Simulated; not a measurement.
```yaml
crystal:
  lattice:
    - [24.00000, 0.00000, 0.00000]
    - [0.00000, 22.50000, 0.00000]
    - [0.00000, 0.00000, 5.03709]
  atoms:
    - { symbol: Mg, position: [0.24157, 0.50661, 0.00000] }
    - { symbol: Mg, position: [0.30206, 0.37810, 0.00000] }
    - { symbol: Mg, position: [0.29840, 0.45772, 0.50000] }
    - { symbol: Mg, position: [0.29661, 0.62526, 0.00000] }
    - { symbol: Mg, position: [0.37615, 0.25796, 0.00000] }
    - { symbol: Mg, position: [0.36488, 0.33491, 0.50000] }
    - { symbol: Mg, position: [0.36903, 0.50140, 0.00000] }
    - { symbol: Mg, position: [0.36296, 0.58439, 0.50000] }
    - { symbol: Mg, position: [0.36542, 0.73543, 0.00000] }
    - { symbol: Mg, position: [0.43565, 0.37832, 0.00000] }
    - { symbol: Mg, position: [0.43355, 0.45908, 0.50000] }
    - { symbol: Mg, position: [0.43338, 0.62028, 0.00000] }
    - { symbol: Mg, position: [0.43353, 0.70736, 0.50000] }
    - { symbol: Mg, position: [0.50000, 0.24949, 0.00000] }
    - { symbol: Mg, position: [0.50000, 0.33122, 0.50000] }
    - { symbol: Mg, position: [0.50000, 0.50000, 0.00000] }
    - { symbol: Mg, position: [0.50000, 0.58184, 0.50000] }
    - { symbol: Mg, position: [0.50000, 0.74380, 0.00000] }
    - { symbol: Mg, position: [0.56435, 0.37832, 0.00000] }
    - { symbol: Mg, position: [0.56645, 0.45908, 0.50000] }
    - { symbol: Mg, position: [0.56662, 0.62028, 0.00000] }
    - { symbol: Mg, position: [0.56647, 0.70736, 0.50000] }
    - { symbol: Mg, position: [0.62385, 0.25796, 0.00000] }
    - { symbol: Mg, position: [0.63512, 0.33491, 0.50000] }
    - { symbol: Mg, position: [0.63097, 0.50140, 0.00000] }
    - { symbol: Mg, position: [0.63704, 0.58439, 0.50000] }
    - { symbol: Mg, position: [0.63458, 0.73543, 0.00000] }
    - { symbol: Mg, position: [0.69794, 0.37810, 0.00000] }
    - { symbol: Mg, position: [0.70160, 0.45772, 0.50000] }
    - { symbol: Mg, position: [0.70339, 0.62526, 0.00000] }
    - { symbol: Mg, position: [0.75843, 0.50661, 0.00000] }
```

The numbers are results of PBE (plane waves to 420 eV, PAW), not measurements. Mesh 1×1×12. No spin polarisation. One-dimensional cell, images about 11 Å apart. A model structure. Only distortions within the start's symmetry and period were free. Buckling under compression is shut out by symmetry and the short period.

**Question.** Say what this body is, and give its properties.

**Answer.** Bare Mg wire along [0001], 31 atoms a period. An idealised model, cut from the bulk lattice.
```
Item                                                           Result
-----------------------------------------------  --------------------
largest distance between nuclei across the axis               12.40 Å
energy over the bulk Mg                                 +367 meV/atom
PBE gap                                          none (under 0.01 eV)
work function (PBE)                                           3.51 eV
axial stiffness dF/dε                                          101 nN
```
